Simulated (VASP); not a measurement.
## Ir: stress against strain

Ir (fcc, Fm-3m, 14.081 Å³/atom at rest, cube axes along x, y and z) under an equal strain ε along x and y, with z held. PBEsol in VASP (plane waves, PAW), 480 eV, 20×20×20 Γ-centred mesh, Methfessel-Paxton smearing 0.10 eV; the cell has one atom, so no ions need relaxing. Stress is positive for a compressed cell.

Here s stands for strain and y for stress xx.

```csv
strain (%),stress xx (GPa)
-3.00,?
-1.50,14.87
-1.00,9.59
-0.50,4.60
0.00,-0.10
0.50,-4.53
1.00,-8.71
1.50,-12.63
```

Taking a straight line for y over the 7 complete rows: Means: s 0, y 0.441. About the means, the sum of products is -64.115 and the sum of squares of s is 7.0000; the slope is their ratio. Least squares gives y = 0.441 - 9.1593·s. Residuals (row less fit): 0.690, -0.010, -0.421, -0.541, -0.391, 0.008, 0.668; standard error 0.556 (degrees of freedom: 5). The slope gives the elastic constants C11 + C12 = 916 ± 21 GPa.

Task: Estimate the missing y (s = -3.00); what did the run itself give?

Result: y = 0.441 - 9.1593 × (-3.0) = 27.919 GPa. The calculation gives 32.71 GPa, 4.791 GPa above the prediction (10.6 % of the range of y in the table once this row is filled in). The row lies outside the fitted rows, so this is an extrapolation. From the scatter of the fitted rows alone, a prediction at this place has a standard error of 0.866 GPa, so the miss is 5.5 times that.

One order more, fitted to all 13 runs of the series, follows each within 0.15, so the miss is the next term of a smooth law. In a metal these values are sensitive to mesh and smearing; energies are taken to zero smearing, stresses follow the free energy. Rows are the converged runs of the series near zero and its far end; series whose fitted rows scatter by over a few per cent of the range, as at a crossing or softening among them, aren't shown in this form. Most that stay on the fit to the last digits aren't either.
